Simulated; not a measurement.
Checking a run of the unnamed code on Cs2CuF4 (P1, 7 atoms in the cell). The aim is a self-consistent single point with DFT, PBEsol, plane waves, PAW files made with PBE.

Cell that was meant: a = 7.6953 Å, b = 7.6953 Å, c = 7.6953 Å, α = 147.40°, β = 147.40°, γ = 46.77°.

Part of the input:

```yaml
  atoms:
    - { symbol: Cs, position: [0.39605300, 0.34131700, 0.02350900] }
    - { symbol: Cs, position: [0.64934500, 0.64094400, -0.00145600] }
    - { symbol: Cu, position: [-0.00262600, -0.01571000, -0.01893000] }
    - { symbol: F, position: [0.14374900, 0.13945200, 0.01878700] }
    - { symbol: F, position: [0.85227800, 0.86859300, -0.01507700] }
    - { symbol: F, position: [0.47876000, 0.00735800, 0.47467600] }
```

Log, with long lists cut:

```
WARN dft: RAYON_NUM_THREADS=1 ignored (pool sized by the plan → 1); use --threads N
   [... lines left out ...]
PAW frozen core: F, regenerated for the run's functional, and the local potential with it
Initial density: superposition of atomic densities (chi_scale 0.1, normalization cell, long waves kept (reshape's long-wave potential 0.22 eV rms))
Initial wavefunctions: pseudopotential atomic-orbital guess
Eigensolver: davidson
Functional: x = pbesol(κ = 0.804, μ = 0.12345679012345678), c = pbesol(β = 0.046)
SCF iter   1: F=—  HF=-20977.655233 eV  |F-HF|=—  |Δ(HF+E_count)|=         —  Δρ=1.10e-1 (↑1.10e-1 ↓1.10e-1)  dr2=5.37e1  dr2_m=0.00e0  M=0.000 μB ∫|m|=0.000 μB  β_m=0.30  ethr=3.10e-3  ⟨swp⟩=7.6  Hψ=7334  notcnv=0
all-band conjugate gradients solve this SCF's bands
preconditioner: auto → Kerker (q_TF=auto, 2.425 Å⁻¹)
   [... lines left out ...]
SCF iter  18: F=—  HF=-20966.796784 eV  |F-HF|=—  |Δ(HF+E_count)|=   2.77e-7  Δρ=4.43e-6 (↑3.56e-6 ↓4.43e-6)  dr2=1.17e-7  dr2_m=7.15e-9  M=1.000 μB ∫|m|=1.051 μB  β_m=0.84  ethr=2.09e-9  ⟨swp⟩=2.1  Hψ=5184  notcnv=0  defer=219
SCF iter  19: F=-20966.796784 eV  HF=-20966.796784 eV  |F-HF|=5.68e-9  |Δ(HF+E_count)|=   3.66e-8  Δρ=2.48e-6 (↑2.48e-6 ↓2.42e-6)  dr2=4.37e-8  dr2_m=4.06e-10  M=1.000 μB ∫|m|=1.051 μB  ethr=1.54e-10  ⟨swp⟩=10.8  Hψ=14455  notcnv=0
SCF 1 converged in 19 iterations: F = -20966.796784 eV  dr2 = 4.37e-8
Magnetization: 1.0000 μB (33.0000 up, 32.0000 down)
Absolute magnetization: 1.0486 μB (∫|ρ↑−ρ↓|, with the PAW one-centre terms)
Spin contamination: 0.0012 ħ² per cell (⟨S²⟩ above its minimum at these occupations)
Per-site moments (μB) at R_I (Å): [(0.0005613896303240124, 1.1249982360819288), (0.0005696302601952584, 1.2011980794323538), (0.6962848703879037, 0.7702099426417873), (0.06097784565255821, 0.7702099426417873), (0.062399647331321015, [...]
Free energy (F): -20966.796784 eV
Internal energy: -20966.791714 eV  (E = F + TS)
E sigma→0 (E₀):  -20966.794249 eV
Entropy (-TS):   -0.005069 eV (-0.724 meV/atom)
Fermi energy:    6.066143 eV
--- Forces (eV/Å), atoms counted from 1 ---
   [... lines left out ...]
  atom   7  F     -0.68329065     0.13887982     0.46108021
--- Stress (GPa, compression-positive) ---
        0.894427       0.011755      -0.099301
        0.011755       0.285377       0.262038
       -0.099301       0.262038       1.724922
  P = ⅓ Tr σ = 0.9682 GPa (9.682 kbar)
  The stress holds the Pulay correction. Without it, at fixed plane waves, as pw.x and ABINIT print it: P = 0.7183 GPa
```

Is this run sound? If not, what is wrong?

The results can be used. The input holds a spin-polarised run without starting moments, which can do harm: if both spin channels start alike, symmetry can keep them alike, and the run can end in a non-magnetic state; some programs refuse such an input or seed a moment themselves. Here it did none. The run converged in 19 iterations, and against the sound input the free energy hardly moves (within 1 meV/atom), the pressure stays at 0.97 GPa, the largest force stays at 0.836 eV/Å and the size of the net moment stays at 0.14 μB/atom.

The sound input it was made from differs as follows (other fixes are possible):
```diff
-    - { symbol: Cu, position: [-0.00262600, -0.01571000, -0.01893000] }
+    - { symbol: Cu, position: [-0.00262600, -0.01571000, -0.01893000], spin: 1.0 }
```

With that input, the run converged in 18 iterations: free energy E − TS (on the zero of these files) -20966.7968 eV; Fermi level (on the code's own zero) 6.07 eV; pressure 0.97 GPa; largest force (vector length) 0.836 eV/Å; size of the cell's spin moment 1.00 μB (DFT, PBEsol, plane waves, PAW files made with PBE).

On the sound input: the starting cell comes from a database of computed structures (which also holds hypothetical and non-ambient phases and stackings), without a prior relaxation at this level. Its atoms were displaced at random from the sites of space group no. 139. With one magnetic atom in the cell only a parallel order is possible. The unnamed code's pressure includes its estimate of the finite-basis (Pulay) stress.
